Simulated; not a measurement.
Cost and result by functional for the surface energy of the (10-10) surface of Y2C in its 1x1 cell (cut with top plane C + 2 Y, bottom plane C + 2 Y), outermost plane spacing 1.04 Å in the ideal cut, in the program (plane waves, PAW). Single points on the PBE structure, on one kind of machine; costs are rough ratios of the slab run's core time (references not counted) to the cheapest single point. r2SCAN's cost holds its higher cutoff (500 against 420 eV). Differences are taken against r2SCAN for comparison alone: no measured value is at hand, so the table doesn't rank accuracy.

Set-up: 33 atoms, C11Y22, 10.4 Å thick at the start (thin: gaps and levels are the slab's own); mesh 10x2x1; 0.1 eV smearing; dipole correction on; all atoms relaxed; start symmetry kept, larger cells not searched; no spin, no spin-orbit, no U. These notes are the PBE run's.

```tsv
functional	relative cost	surface energy (J/m²)	less r2SCAN (J/m²)
RPBE	1	1.50	-0.26
LDA	1	1.74	-0.02
PBEsol	1	1.70	-0.06
r2SCAN	2	1.76	0.00
PBE (the relaxed run's value)	–	1.59	-0.17
```

The values span 0.26 J/m², while the single points' costs differ by a factor of roughly 2. Differences are of unrounded values.

The program is an electronic-structure code.
